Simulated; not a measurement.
The parent structure is Be₅Au (space group F-43m, No. 216; a = 6.072 Å). Axes: x, y, z lie along the cube axes.

The change: the cell is stretched by 1.66 % along y with no lateral relaxation, atoms relaxed at fixed cell.

Levels (PAW): PBEsol (420 eV, scalar-relativistic without spin-orbit coupling); PBEsol+SOC (420 eV, spin-orbit coupling included).

The geometry is relaxed with PBEsol.

| Property | Result |
|---|---|
| PBEsol pressure | -2.3 GPa |

With PBEsol+SOC at the same geometry, the pressure decreases by 0.5 GPa to -2.8 GPa.

Single points use the geometry relaxed with PBEsol. Differences between runs with and without spin-orbit coupling are approximate. The cells carry an imposed strain or load. No phonon test of stability was made.
